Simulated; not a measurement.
The slab is C(100) 2x1 dimer surface, 2 rows of 3 dimers, 6 layers, bottom layer H-capped and fixed; cell 10.1 x 7.5 Å; about 4 Å thick over the host's atoms, 24 atoms held. The numbers are results of PBE-D3(BJ) (plane waves to 420 eV, PAW), not measurements. Sampling: 1x2x1 k points. The slab states were run without spin polarisation. Slab thickness, cell and mesh are as stated and are not converged limits. No zero-point or entropy terms are included. Each state was relaxed from one prepared geometry.

One CH4 a cell is brought to C(100)-2x1. Relaxed result near the molecule:

```
atom   x (Å)  y (Å)   z (Å)
-----  -----  -----  ------
C(15)  2.579  3.144   6.277
C(56)  6.226  3.144   6.274
C(a0)  4.603  2.974   9.261
H(a1)  5.147  2.047   9.045
H(a2)  5.286  3.826   9.168
H(a3)  4.197  2.934  10.277
H(a4)  3.776  3.088   8.549
```

Q: What is the adsorption energy against the free CH4 and the slab before, and how much of it is dispersion?

A: -0.15 eV (negative: bound); the D3 term gives -0.15 eV of it. Its closest contacts to the rest of the cell: H(a4)...C(15) 2.57 Å, H(a2)...C(56) 3.12 Å, H(a1)...C(56) 3.17 Å.
